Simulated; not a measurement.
Stackings of CdTe, each relaxed in full; most need not occur in nature. Hexagonality is the share of layers with hexagonal neighbours. Left out are stackings that lost their coordination; one stacking stands for each hexagonality.

Levels used, each named beside its values: PBE (plane waves to 420 eV, PAW); HSE06 (plane waves to 420 eV, PAW). Geometries and values that name no level are of the first. Spin–orbit coupling is left out; with elements this heavy it can move edges by tenths of an eV. HSE06 ran on meshes of its own (6×6×2, 6×6×1, 6×6×6, 6×6×3); its edges and gaps are taken over the mesh and over extra points off it, mostly where PBE has its edges.

```tsv
polytype (h, c layers)	hexagonality (%)	energy over the cubic stacking (meV/atom)
3C (c)	0	0.0
8H (hcccccch)	25.00	0.9
18R (hcccch)	33.30	1.2
15R (hcchc)	40.00	1.5
12R (hcch)	50.00	1.9
7H (hcchhch)	57.10	withheld
6H (hchhhc)	66.70	2.5
2H (hh)	100.0	3.7
```

Fit y = a + b x to the rows shown by least squares, with x the second column and y the third, and predict the withheld row.

The fit gives a = -0.01 and b = 0.0373, with a root-mean-square miss of 0.03 on the rows shown. At x = 57.10 it predicts 2.1; the run gives 2.1, a miss of 0.0.
